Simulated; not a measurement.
A structure of (CsGeBr3)4/(CsCaBr3)4 cubic perovskite (001) superlattice on CsGeBr3 (CsGeBr3 and CsCaBr3 held in this type, which need not be the stable form; untilted and non-polar, as the cell's symmetry holds it, where a distortion can lie lower) off equilibrium:

```
CELL_PARAMETERS angstrom
      5.60949     0.00000     0.00000
      0.00000     5.60949     0.00000
      0.00000     0.00000    46.03384
ATOMIC_POSITIONS crystal
  Cs 0.00000 0.00000 0.00000
  Br 0.50000 0.50000 0.00000
  Ge 0.50000 0.50000 0.06093
  Br 0.50000 0.00000 0.06093
  Br 0.00000 0.50000 0.06093
  Cs 0.00000 0.00000 0.12186
  Br 0.50000 0.50000 0.12186
  Ge 0.50000 0.50000 0.18278
  Br 0.50000 0.00000 0.18278
  Br 0.00000 0.50000 0.18278
  Cs 0.00000 0.00000 0.24371
  Br 0.50000 0.50000 0.24371
  Ge 0.50000 0.50000 0.30464
  Br 0.50000 0.00000 0.30464
  Br 0.00000 0.50000 0.30464
  Cs 0.00000 0.00000 0.36557
  Br 0.50000 0.50000 0.36557
  Ge 0.50000 0.50000 0.42649
  Br 0.50000 0.00000 0.42649
  Br 0.00000 0.50000 0.42649
  Cs 0.00000 0.00000 0.48742
  Br 0.50000 0.50000 0.48742
  Ca 0.50000 0.50000 0.55149
  Br 0.50000 0.00000 0.55149
  Br 0.00000 0.50000 0.55149
  Cs 0.00000 0.00000 0.61557
  Br 0.50000 0.50000 0.61557
  Ca 0.50000 0.50000 0.67964
  Br 0.50000 0.00000 0.67964
  Br 0.00000 0.50000 0.67964
  Cs 0.00000 0.00000 0.74371
  Br 0.50000 0.50000 0.74371
  Ca 0.50000 0.50000 0.80778
  Br 0.50000 0.00000 0.80778
  Br 0.00000 0.50000 0.80778
  Cs 0.00000 0.00000 0.87186
  Br 0.50000 0.50000 0.87186
  Ca 0.50000 0.50000 0.93593
  Br 0.50000 0.00000 0.93593
  Br 0.00000 0.50000 0.93593
```

All values below come from PBE (plane waves to 420 eV, PAW). No spin–orbit coupling. Its k-point mesh 4×4×1, Fermi–Dirac width 0.01 eV.

Question: What forces act on the atoms (eV/Å, in the order given), and what is the pressure?

Answer: 
| atom | Fx | Fy | Fz |
|---|---|---|---|
| Cs1 | 0.000 | 0.000 | 0.017 |
| Br2 | 0.000 | 0.000 | -0.058 |
| Ge3 | 0.000 | 0.000 | 0.047 |
| Br4 | 0.000 | 0.000 | -0.019 |
| Br5 | 0.000 | 0.000 | -0.019 |
| Cs6 | 0.000 | 0.000 | 0.008 |
| Br7 | 0.000 | 0.000 | 0.003 |
| Ge8 | 0.000 | 0.000 | 0.007 |
| Br9 | 0.000 | 0.000 | -0.002 |
| Br10 | 0.000 | 0.000 | -0.002 |
| Cs11 | 0.000 | 0.000 | 0.000 |
| Br12 | 0.000 | 0.000 | 0.000 |
| Ge13 | 0.000 | 0.000 | -0.007 |
| Br14 | 0.000 | 0.000 | 0.002 |
| Br15 | 0.000 | 0.000 | 0.002 |
| Cs16 | 0.000 | 0.000 | -0.008 |
| Br17 | 0.000 | 0.000 | -0.003 |
| Ge18 | 0.000 | 0.000 | -0.047 |
| Br19 | 0.000 | 0.000 | 0.019 |
| Br20 | 0.000 | 0.000 | 0.019 |
| Cs21 | 0.000 | 0.000 | -0.017 |
| Br22 | 0.000 | 0.000 | 0.058 |
| Ca23 | 0.000 | 0.000 | 0.052 |
| Br24 | 0.000 | 0.000 | 0.000 |
| Br25 | 0.000 | 0.000 | 0.000 |
| Cs26 | 0.000 | 0.000 | -0.001 |
| Br27 | 0.000 | 0.000 | -0.003 |
| Ca28 | 0.000 | 0.000 | 0.000 |
| Br29 | 0.000 | 0.000 | 0.000 |
| Br30 | 0.000 | 0.000 | 0.000 |
| Cs31 | 0.000 | 0.000 | 0.000 |
| Br32 | 0.000 | 0.000 | 0.000 |
| Ca33 | 0.000 | 0.000 | 0.000 |
| Br34 | 0.000 | 0.000 | 0.000 |
| Br35 | 0.000 | 0.000 | 0.000 |
| Cs36 | 0.000 | 0.000 | 0.001 |
| Br37 | 0.000 | 0.000 | 0.003 |
| Ca38 | 0.000 | 0.000 | -0.052 |
| Br39 | 0.000 | 0.000 | 0.000 |
| Br40 | 0.000 | 0.000 | 0.000 |

Pressure: 0.48 GPa.
